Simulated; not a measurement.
In a bare Li wire along the cubic [001] axis of bcc, 9 atoms a period, spin-degenerate bands cross the Fermi level 6 times between Γ and the zone edge.

Level of theory: PBE (plane waves to 420 eV, PAW). Mesh 1×1×14. No spin polarisation. One-dimensional cell, 16.0 × 14.5 Å across. An idealised model, cut from the bulk lattice. Symmetry and one short period hold its shape; lower forms weren't sought.

Question: What are the conductance and the two-terminal resistance of a perfect, endless piece?

Answer: Each crossing on the half of the zone with k > 0 has a partner at −k, so it gives one mode in each direction. Counting spin there are 12 modes, each carrying e²/h = 38.74 μS. G = 12 × 38.74 = 464.9 μS and R = 1/G = 2.15 kΩ, whatever the length. Scattering by phonons, roughness and contacts can only raise R.
